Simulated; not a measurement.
Density of states of a (111) slab of Pt (cut from a parent of space group no. 225; 20 atoms in the cell).

```
CELL_PARAMETERS angstrom
      5.66010     0.00000     0.00000
      2.83005     4.90179     0.00000
      0.00000     0.00000    25.10630
ATOMIC_POSITIONS crystal
  Pt 0.83333 0.83333 0.31865
  Pt 0.33333 0.33333 0.31865
  Pt 0.83333 0.33333 0.31865
  Pt 0.33333 0.83333 0.31865
  Pt 0.50000 0.50000 0.40932
  Pt 0.00000 0.00000 0.40932
  Pt 0.50000 0.00000 0.40932
  Pt 0.00000 0.50000 0.40932
  Pt 0.16667 0.16667 0.50000
  Pt 0.66667 0.66667 0.50000
  Pt 0.16667 0.66667 0.50000
  Pt 0.66667 0.16667 0.50000
  Pt 0.83333 0.83333 0.59068
  Pt 0.33333 0.33333 0.59068
  Pt 0.83333 0.33333 0.59068
  Pt 0.33333 0.83333 0.59068
  Pt 0.50000 0.50000 0.68136
  Pt 0.00000 0.00000 0.68136
  Pt 0.50000 0.00000 0.68136
  Pt 0.00000 0.50000 0.68136
```

Computed with PBE, PAW files (plane waves).

SCF settings: kpoints.mp_grid.grid = 6 6 1; hamiltonian.xc = pbe; hamiltonian.pseudopotentials = {kind: paw} (the program's default PAW files); scf.occupations.method = methfessel_paxton; scf.occupations.width = 0.272 eV. Keys of the DOS step: output.dos.nscf_kmesh.grid = 9 9 1.

The starting cell comes from a database of computed structures (which also holds hypothetical and non-ambient phases and stackings), without a prior relaxation at this level. The slab is cut from that crystal, and its faces are unrelaxed. Its lattice was rescaled in the plane by a random factor within 2.5 % of one. Spin-orbit coupling is off. Spin polarisation is off.

Total DOS (both spins), as means of the tabulated values in each energy bin; the zero is the program's Fermi level or highest filled level, and the curve is cut to this window:

(E (eV), states/eV/cell): (-7.80, 2.29); (-7.40, 2.86); (-7.00, 4.12); (-6.60, 9.04); (-6.20, 15.0); (-5.80, 24.0); (-5.40, 26.3); (-5.00, 26.5); (-4.60, 18.9); (-4.20, 31.1); (-3.80, 26.0); (-3.40, 40.7); (-3.00, 38.4); (-2.60, 40.5); (-2.20, 25.9); (-1.80, 31.6); (-1.40, 30.7); (-1.00, 31.3); (-0.60, 32.0); (-0.20, 38.6); (0.20, 30.1); (0.60, 6.90); (1.00, 6.76)

The bins just below and just above zero hold 38.6 and 30.1 states/eV/cell, so the slab is metallic.

Keys are those of the program.
